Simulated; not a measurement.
**SnSe2: energy against strain**

SnSe2 (1T layered, P-3m1, 25.570 Å³/atom at rest, c along z) under a strain ε along a direction in the basal plane (axis x), the other axes held. PBE-D3(BJ) in a plane-wave DFT program (PAW, default set), 420 eV, 10×10×6 Γ-centred mesh, Fermi-Dirac smearing 0.05 eV; ions are relaxed within the symmetry of each cell.

Here s stands for strain and y for E less E0.

```csv
strain (%),E less E0 (meV/atom)
-3.00,?
-1.50,1.91
-1.00,0.84
-0.50,0.20
0.00,0.00
0.50,0.21
1.00,0.81
1.50,1.79
```

Problem. Fit y against s with a parabola, and predict the withheld value at s = -3.00.

Solution. Least squares gives y = 0.000 - 0.0293·s + 0.8224·s². Residuals (row less fit): 0.016, -0.012, -0.020, 0.000, 0.019, 0.017, -0.016; standard error 0.021 (degrees of freedom: 4). Twice the quadratic coefficient over the volume, 2 × 0.8224 meV × 10⁴ × 0.1602 / 25.570 Å³, is the elastic constant C11 = 103 ± 1.1 GPa. At the withheld row, y = 0.000 - 0.0293 × (-3.0) + 0.8224 × (-3.0)² = 7.490 meV/atom. The calculation gives 7.97 meV/atom, 0.480 meV/atom above the prediction (6.0 % of the range of y in the table). The row lies outside the fitted rows, so this is an extrapolation. From the scatter of the fitted rows alone, a prediction at this place has a standard error of 0.079 meV/atom, so the miss is 6.1 times that.

One order more, fitted to all 13 runs of the series, follows each within 0.01, so the miss is the next term of a smooth law. Rows are the converged runs of the series near zero and its far end; series whose fitted rows scatter by over a few per cent of the range, as at a crossing or softening among them, aren't shown in this form. Most that stay on the fit to the last digits aren't either.
